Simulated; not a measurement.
**Several settings converged on a (001) slab of Mg3Sb2 (cut from a parent of space group no. 164; 5 atoms in the cell)**

```
Mg3Sb2
1.0
    4.54632     0.00000     0.00000
   -2.27316     3.93723     0.00000
    0.00000     0.00000    19.27649
Mg Sb
3 2
Direct
  0.00000   0.00000   0.50000
  0.33333   0.66667   0.36314
  0.66667   0.33333   0.63686
  0.33333   0.66667   0.58526
  0.66667   0.33333   0.41474
```

Base method: PBE (plane waves, PAW).

Base settings: basis.ecutwfc = 30.9 Ry; kpoints.mp_grid.grid = 6 6 1; hamiltonian.xc = pbe; hamiltonian.pseudopotentials = {kind: paw} (the program's default PAW files); scf.occupations.method = fermi_dirac; scf.occupations.width = 0.0015 Ry.

The count of work is k-points × plane waves × bands × iterations; it is no time. Core times come from one kind of shared machine, to one figure; runs under 30 s give none.

**The vacuum**

The mesh stays at the base's, so the ladder's end is converged at best in this setting alone.

Only quantities that move along the ladder and can be compared are tabulated.

| vacuum between outermost atoms (Å) | free energy less the last step's (meV/atom) | largest difference of a force vector from the last step's (eV/Å) | gap on the mesh (eV) | count of work / last |
|---|---|---|---|---|
| 3.0 | -123.63 | 0.651 | 0.572 | 0.27 |
| 4.0 | -15.41 | 0.183 | 0.340 | 0.30 |
| 5.0 | 7.02 | 0.026 | 0.260 | 0.33 |
| 6.0 | 6.07 | 0.023 | 0.222 | 0.32 |
| 7.0 | 3.20 | 0.014 | 0.210 | 0.35 |
| 8.0 | 1.43 | 0.007 | 0.208 | 0.37 |
| 10.0 | 0.23 | 0.001 | 0.208 | 0.43 |
| 12.0 | 0.03 | 0.000 | 0.208 | 0.49 |
| 14.0 | 0.01 | 0.000 | 0.208 | 0.55 |
| 17.0 | 0.00 | 0.000 | 0.208 | 0.63 |
| 20.0 | 0.00 | 0.000 | 0.208 | 0.71 |
| 25.0 | 0.00 | 0.000 | 0.208 | 0.86 |
| 30.0 | 0.00 | 0.000 | 0.208 | 1.0 |

Smallest vacuum between outermost atoms (Å) that holds the gap on the mesh within 0.02 eV of the last step, with all finer ones: 6.0, at 0.32 of the last step's count of work; the step before is off by 0.052 eV.

Smallest vacuum between outermost atoms (Å) that holds the forces within 0.005 eV/Å of the last step, with all finer ones: 10.0, at 0.43 of the last step's count of work; the step before is off by 0.007 eV/Å.

Smallest vacuum between outermost atoms (Å) that holds the free energy within 1 meV/atom of the last step, with all finer ones: 10.0, at 0.43 of the last step's count of work; the step before is off by 1.4 meV/atom.

**The plane-wave cutoff**

The mesh stays at the base's, so the ladder's end is converged at best in this setting alone.

Only quantities that move along the ladder and can be compared are tabulated.

| basis.ecutwfc | free energy less the last step's (meV/atom) | largest difference of a force vector from the last step's (eV/Å) | gap on the mesh (eV) | count of work / last |
|---|---|---|---|---|
| 15.4 Ry | 3470.14 | 0.172 | 0.159 | 0.16 |
| 18.4 Ry | 580.43 | 0.029 | 0.193 | 0.16 |
| 21.7 Ry | 66.80 | 0.005 | 0.205 | 0.21 |
| 26.1 Ry | 2.48 | 0.001 | 0.208 | 0.27 |
| 30.9 Ry | 0.73 | 0.000 | 0.208 | 0.36 |
| 37.1 Ry | 0.13 | 0.000 | 0.208 | 0.46 |
| 46.3 Ry | 0.04 | 0.000 | 0.208 | 0.65 |
| 61.7 Ry | 0.00 | 0.000 | 0.208 | 1.0 |

Coarsest basis.ecutwfc that holds the forces within 0.01 eV/Å of the last step, with all finer ones: 21.7 Ry, at 0.21 of the last step's count of work; the step before is off by 0.029 eV/Å.

Coarsest basis.ecutwfc that holds the gap on the mesh within 0.02 eV of the last step, with all finer ones: 18.4 Ry, at 0.16 of the last step's count of work; the step before is off by 0.049 eV.

Coarsest basis.ecutwfc that holds the free energy within 5 meV/atom of the last step, with all finer ones: 26.1 Ry, at 0.27 of the last step's count of work; the step before is off by 67 meV/atom.

**The depth of the relaxed slab**

On a (001) slab of Mg3Sb2 (cut from a parent of space group no. 164; 10 atoms in the cell), and deeper slabs.

In this ladder: relax = atoms; relax.f_tol = 0.02 eV/Å.

The mesh stays at the base's, so the ladder's end is converged at best in this setting alone.

Only quantities that move along the ladder and can be compared are tabulated.

| atoms | gap on the mesh (eV) | relaxation steps | core time / last (rough) |
|---|---|---|---|
| 10 | 0.491 | 3 | 0.2 |
| 15 | 0.519 | 4 | 0.7 |
| 20 | 0.475 | 4 | 1 |

Smallest size that holds the gap on the mesh within 0.02 eV: not settled: the last two steps still differ by 0.044 eV, over half the tolerance, so the ladder does not show it.

On the base run: the starting cell has typed, rounded lattice constants, without a prior relaxation at this level. The slab is cut from that crystal, and its faces are unrelaxed. Its lattice was rescaled by up to half a per cent. Spin-orbit coupling is off.

Left out of this page: 1 run of the series outside the window shown, repeating another row's setting, or not comparable.

Keys are those of the program.
